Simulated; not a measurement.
# ScCuO2: response to strain

The parent structure is ScCuO$_{2}$ (space group P6_3/mmc, No. 194).

```xyz
8
Lattice="3.2029 0.0000 0.0000 -1.6014 2.7738 0.0000 0.0000 0.0000 11.2843" Properties=species:S:1:pos:R:3 pbc="T T T"
Cu     0.0000     1.8492     2.8211
Cu     1.6014     0.9246     8.4633
Sc     0.0000     0.0000     0.0000
Sc     0.0000     0.0000     5.6422
O      0.0000     1.8492     1.0096
O      1.6014     0.9246     6.6518
O      0.0000     1.8492     4.6325
O      1.6014     0.9246    10.2747
```

Cartesian axes are those of the cell as printed.

Strains are applied to the cell and any free atomic positions relax.

The values are results of PBEsol, without spin-orbit coupling, not measurements.

Notes on the quantities. energy relative to the base: free energy F.

```tsv
change	energy relative to the base	shortest interatomic distance	band gap	width of the top valence band
base	0 meV/atom	1.811 Å	2.33 eV	0.60 eV
uniaxial strain ε_zz = −3.00 %	+14 meV/atom	1.774 Å	2.37 eV	0.58 eV
uniaxial strain ε_zz = −2.25 %	(withheld)	(withheld)	(withheld)	0.59 eV
uniaxial strain ε_zz = −0.75 %	+0.9 meV/atom	1.802 Å	2.34 eV	0.60 eV
```

**Question.** Complete the table.

**Answer.** 
- uniaxial strain ε_zz = −2.25 %, energy relative to the base: +8.0 meV/atom
- uniaxial strain ε_zz = −2.25 %, shortest interatomic distance: 1.783 Å
- uniaxial strain ε_zz = −2.25 %, band gap: 2.36 eV

Stability against distortions was not tested. No Hubbard U is applied. The final runs are not spin-polarised.
